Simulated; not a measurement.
P under a change: H interstitial (started 2.02 Å from the nearest host atom), symmetric start

Start from a 24-atom supercell of P in the black-P type structure (space group Cmce, No. 64; a = 3.350 Å, b = 9.898 Å, c = 3.827 Å; layered, stacked along the Cartesian y axis) at its relaxed geometry.

One thing is altered: one H atom is added in an open site, starting 2.02 Å from the nearest host atom, atoms relaxed at fixed cell.

The values are results of PBEsol-D3(BJ) (PAW, no SOC), not measurements. Settings: 5×5×5 k-points, 0.05 eV Fermi–Dirac smearing.

```yaml
pressure: 0.4 GPa (base 0.0 GPa)
final_site_of_the_added_atom: 2 P at 1.82 Å (linear)
```

The cell is small, so the values are those of an ordered compound at a high defect concentration; dilute-limit values will differ. The defect started on the symmetric site and kept its symmetry, so it may sit on a saddle. The final runs are not spin-polarised. The defect cell is not spin-polarised.
